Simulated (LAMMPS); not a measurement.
Simulation of a periodic row of edge dislocations in Fe (bcc), 140 Å apart on the (-110) plane, under a shear stress of 50 MPa at 300 K (21696 atoms).

Method: classical MD, pair style eam/fs, file Fe_mm.eam.fs, run in LAMMPS.

```
Item                                            Result
------------------------  ----------------------------
dislocation speed                          156 ± 8 m/s
drag coefficient τ b / v                   8.0e-5 Pa s
cost                      very roughly 28 core-minutes
```

Potential: file Fe_mm.eam.fs of the LAMMPS distribution; its header cites Mendelev, Han, Srolovitz, Ackland, Sun and Asta, Phil Mag A, 83, 3977-3994 (2003).

Errors shown are sampling errors alone.
